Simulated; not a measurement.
Adsorption energy and surface dipole of H on the 1x1 (101) surface of tetragonal ZrO2 (a metastable polymorph) (cut with top plane O), one in a 2x1 cell, started at the site 'top Zr', worked from the runs' numbers; total energies count from the potentials' own zero.

Host crystal: tetragonal ZrO2, with a band gap (PBE, scalar-relativistic without spin-orbit coupling).

The numbers are results of PBE (plane waves to 420 eV, PAW), not measurements.

Model: 37-atom slab, 7.6 Å thick at the start under the adsorbate (thin: gaps and levels are the slab's own), 3x3x1 mesh, Fermi-Dirac 0.01 eV, dipole correction, 16 atoms held, the rest relaxed; start symmetry kept, larger cells not searched; spin-polarised, ending with about 1.0 μB a cell; orders that need a larger cell were not tried, no spin-orbit, no U, no dispersion correction. It is one chosen start, not shown to be the lowest state of the adsorbate.

```csv
quantity,value
slab with the adsorbate,-63894.803 eV
"clean slab, same cell and mesh",-63881.118 eV
"reference, ½ H2(g)",-15.872 eV
area of the cell,46.38 Å²
change of the step from the bottom to the top vacuum level,0.137 eV
```

**Question.** What is the adsorption energy against this reference?

**Answer.** E(slab + adsorbate) − E(slab) − E(reference) = 2.19 eV, so in this state the adsorbate is less stable than in the reference, at a coverage of 2.16 a nm².

**Question.** What dipole does adsorption add to the slab along the outward normal (Helmholtz relation, ε₀ = 0.005526 e/(V·Å))?

**Answer.** p = −ε₀·A·ΔV = -0.035 e·Å = -0.17 D; its negative end points to the vacuum, which raises the vacuum level.
